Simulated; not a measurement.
Start of a relaxation of hcp Ti (1 0 0) on rutile TiO2 (1 0 0) (film strained to the substrate, started from cuts of the bulks and a machine-learned relaxation; slabs Ti6O10 and Ti8, which can lie off the formulas), prepared with a machine-learned potential:

```yaml
crystal:
  lattice:
    - [2.96382, 0.00000, 0.01950]
    - [2.96382, 4.64350, -0.01203]
    - [1.17759, 0.19669, 22.54651]
  atoms:
    - { symbol: Ti, position: [0.97291, 0.99055, 0.12082] }
    - { symbol: Ti, position: [0.03043, 0.49699, 0.01902] }
    - { symbol: O, position: [0.30437, 0.17826, 0.07363] }
    - { symbol: O, position: [0.22203, 0.78343, 0.03294] }
    - { symbol: Ti, position: [0.88693, 0.98977, 0.32318] }
    - { symbol: Ti, position: [0.93447, 0.48714, 0.22141] }
    - { symbol: O, position: [0.66825, 0.27066, 0.18018] }
    - { symbol: O, position: [0.70307, 0.74879, 0.14867] }
    - { symbol: O, position: [0.20112, 0.19251, 0.28537] }
    - { symbol: O, position: [0.21011, 0.69485, 0.25868] }
    - { symbol: Ti, position: [0.77677, 0.98738, 0.53276] }
    - { symbol: Ti, position: [0.84543, 0.48626, 0.42452] }
    - { symbol: O, position: [0.57127, 0.27651, 0.39015] }
    - { symbol: O, position: [0.57144, 0.78665, 0.36722] }
    - { symbol: O, position: [0.09707, 0.19778, 0.49383] }
    - { symbol: O, position: [0.15812, 0.65433, 0.47882] }
    - { symbol: Ti, position: [0.18387, 0.99260, 0.64300] }
    - { symbol: Ti, position: [0.74021, 0.50265, 0.55761] }
    - { symbol: Ti, position: [0.60177, 0.99574, 0.75563] }
    - { symbol: Ti, position: [0.16242, 0.49312, 0.67596] }
    - { symbol: Ti, position: [0.03904, 0.98913, 0.87041] }
    - { symbol: Ti, position: [0.58631, 0.49544, 0.78832] }
    - { symbol: Ti, position: [0.48948, 0.00220, 0.98263] }
    - { symbol: Ti, position: [0.02237, 0.48668, 0.89921] }
```

Level of theory: PBE (plane waves to 420 eV, PAW). Scalar-relativistic, without spin–orbit coupling; the runs are not spin-polarised. Its k-point mesh 12×7×1, Fermi–Dirac width 0.05 eV.

Held fixed: cell quantities a, b, gamma; free forces relaxed under 0.04 eV/Å.

**Question.** What does it relax into, and how much energy is released?

**Answer.** The energy falls by 1.558 eV, and the end has space group P1.

```yaml
crystal:
  lattice:
    - [2.96134, 0.00125, 0.12268]
    - [2.96253, 4.64415, 0.04145]
    - [1.96263, -0.04543, 22.38943]
  atoms:
    - { symbol: Ti, position: [0.11184, 0.97865, 0.12431] }
    - { symbol: Ti, position: [0.17190, 0.49836, 0.04386] }
    - { symbol: O, position: [0.53262, 0.11004, 0.07125] }
    - { symbol: O, position: [0.46582, 0.74164, 0.00593] }
    - { symbol: Ti, position: [0.89117, 0.00208, 0.32357] }
    - { symbol: Ti, position: [0.00789, 0.48574, 0.22199] }
    - { symbol: O, position: [0.78168, 0.24993, 0.18319] }
    - { symbol: O, position: [0.88644, 0.69037, 0.13794] }
    - { symbol: O, position: [0.22040, 0.20976, 0.28610] }
    - { symbol: O, position: [0.24566, 0.71358, 0.25706] }
    - { symbol: Ti, position: [0.64872, 0.03487, 0.53541] }
    - { symbol: Ti, position: [0.78526, 0.50776, 0.42573] }
    - { symbol: O, position: [0.50778, 0.32162, 0.38829] }
    - { symbol: O, position: [0.53077, 0.81937, 0.36786] }
    - { symbol: O, position: [0.01483, 0.21283, 0.49062] }
    - { symbol: O, position: [0.05849, 0.67383, 0.48662] }
    - { symbol: Ti, position: [0.10554, 0.96625, 0.64230] }
    - { symbol: Ti, position: [0.63420, 0.53176, 0.55512] }
    - { symbol: Ti, position: [0.48271, 0.97956, 0.75197] }
    - { symbol: Ti, position: [0.07320, 0.46919, 0.67368] }
    - { symbol: Ti, position: [0.85678, 0.99708, 0.85992] }
    - { symbol: Ti, position: [0.44423, 0.48143, 0.79078] }
    - { symbol: Ti, position: [0.72832, 0.00848, 0.97601] }
    - { symbol: Ti, position: [0.79302, 0.49524, 0.92446] }
```
